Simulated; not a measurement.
Amorphous Zr$_{20}$O$_{41}$Na$_{2}$

Preparation: random packing, a CHGNet melt and quench, and a DFT relaxation. O atoms were pushed apart under 1.9 Å during the dynamics, to hinder bonds among them. The hot cell started wider than the set density and was brought back towards it in steps. It is the lowest in DFT energy of 2 quenches. It is a model cell: composition and starting density were chosen by hand, and all elements were melted together. No dispersion term was used.

Methods: PBE, scalar-relativistic without spin-orbit coupling; r2SCAN, scalar-relativistic without spin-orbit coupling; HSE06, scalar-relativistic without spin-orbit coupling. Geometry, pressure, stress and energy are those of the PBE run. Its sampling: a 2×2×2 Γ-centred mesh; Fermi-Dirac width 0.02 eV; no spin polarisation. Other functionals are single points at the zone centre (r2SCAN at 500 eV; exact exchange cut at the cell's faces), also without spin polarisation. At PBE the levels at the filled edge of the gap are localised (band-tail or defect states), and the nearest spread-out levels lie 4.0 eV apart at the zone centre.

```yaml
number_of_atoms_in_the_cell: 63
Density (held, not predicted): 5.16 g/cm³
volume_per_atom: 12.91 Å³
Pressure on a 2×2×2 Γ-centred mesh: 2.72 GPa
Largest force and stress component on that mesh (the relaxation ran on the zone centre alone): 0.08 eV/Å and 2.8 GPa
Level gap on a 2×2×2 Γ-centred mesh (PBE): 3.35 eV
Level gap at the zone centre (PBE): 3.42 eV
Level gap at the zone centre (r2SCAN): 3.84 eV
Level gap at the zone centre (HSE06): 4.88 eV
```

Cut-offs for bonds: Zr-Zr 3.41 Å, Zr-O 2.62 Å, Zr-Na 3.53 Å, O-O 1.58 Å, O-Na 2.78 Å, Na-Na 3.65 Å. Two cations that share two anions don't count as bonded, nor two that share one unless they lie closer than Zr-Zr 3.32 Å, Zr-Na 3.43 Å, Na-Na 3.55 Å.

* **Mean coordination of Zr by anions**: 6.35 (14 with 6, 5 with 7, 1 with 8); 1 close contacts or bonds to cations besides
* **Mean coordination of O**: 3.37 (2 with 2, 22 with 3, 17 with 4)
* **Mean coordination of Na by anions**: 5.50 (1 with 5, 1 with 6); 1 close contacts or bonds to cations besides
* **Mean Zr-O bond**: 2.152 Å (spread 0.120 Å, 127 counted)
* **Mean O-Na bond**: 2.412 Å (spread 0.130 Å, 11 counted)

Its density started from a set value of 5.16 g/cm³. The quench (nominally 450 K/ps over its main leg) was far faster than any real one, so the model tends to hold more defects than a real film. One small periodic cell is one sample of the glass; other quenches scatter about these values. The volume was held where the preparation left it and the shape relaxed, at a PBE pressure of 2.7 GPa. Stress components on the final sampling reach 2.8 GPa.
